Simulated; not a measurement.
The reference is InAs in the zinc blende structure (space group F-43m, No. 216).

```
InAs
1.0
    0.00000     3.01303     3.01303
    3.01303     0.00000     3.01303
    3.01303     3.01303     0.00000
In As
1 1
Cartesian
  0.00000   0.00000   0.00000
  1.50651   1.50651   1.50651
```

Cartesian axes are those of the cell as printed.

Method: LDA (PAW, spin-orbit coupling left out). LDA wrongly closes the gap of InAs: in the unstrained crystal the s-like level at Γ falls below the threefold p-like valence top. The Γ energies given here therefore belong to a p-like level split off by the strain, not to the real s-like conduction valley.

Strains are applied to the cell and any free atomic positions relax.

One change was made to it. Results:

The energy increases by 5.1 meV/atom; the valley order (the lowest conduction-band minima on the path, energy above the VBM, named in the base's zone) amounts to Γ 0.04 eV; L along [1-1-1] 0.54 eV; L along [111] 0.88 eV; X along [001] 1.17 eV; the pressure (mean of the normal stresses, compression positive) remains 0.0 GPa.

Task: Which change produced these results?
A) tensor shear ε_xy = +0.29 %
B) tensor shear ε_xy = +0.86 %
C) tensor shear ε_xy = +2.00 %

Result: C, tensor shear ε_xy = +2.00 %. For comparison, the valley order in the other runs: tensor shear ε_xy = +0.86 % gives Γ 0.04 eV; L along [1-11] 0.72 eV; L along [11-1] 0.86 eV; X along [001] 1.36 eV; tensor shear ε_xy = +0.29 % gives Γ 0.02 eV; L along [1-11] 0.79 eV; L along [11-1] 0.83 eV; X along [001] 1.41 eV.

Stability against distortions was not tested. All final runs are without spin polarisation.
